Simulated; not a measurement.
Take BP in the zinc blende structure (space group F-43m, No. 216; a = 4.520 Å) as the base.

The other end (x = 1) is BAs in the zinc blende structure (space group F-43m, No. 216): 13.55 Å³/atom, gap 1.08 eV.

Method: PBEsol/PAW, no spin-orbit coupling.

As replaces a fraction x of P; each row is one arrangement (x, atoms in the cell, starting space group or random), fully relaxed.

One change was made to it. Results:

The band gap falls by 0.046 eV to 1.07 eV; the valence-band top at Γ (three highest levels, from the VBM) changes from 0.00, 0.00, 0.00 eV to 0.00, -0.01, -0.01 eV.

Which of these changes matches the shifts?
(A) x(As) = 0.5, 4 atoms, R3m
(B) x(As) = 0.333, 6 atoms, P3m1
(C) x(As) = 0.75, 8 atoms, Pmm2
(D) x(As) = 0.5, 8 atoms, Pmn2_1
(E) x(As) = 0.5, 8 atoms, I-42d

E, x(As) = 0.5, 8 atoms, I-42d. For comparison, the band gap in the other runs: x(As) = 0.333, 6 atoms, P3m1 gives 1.00 eV; x(As) = 0.5, 8 atoms, Pmn2_1 gives 1.00 eV; x(As) = 0.5, 4 atoms, R3m gives 0.97 eV; x(As) = 0.75, 8 atoms, Pmm2 gives 1.02 eV.

These are small ordered cells, not random alloys; other orderings at the same x differ. No phonon test of stability was made.
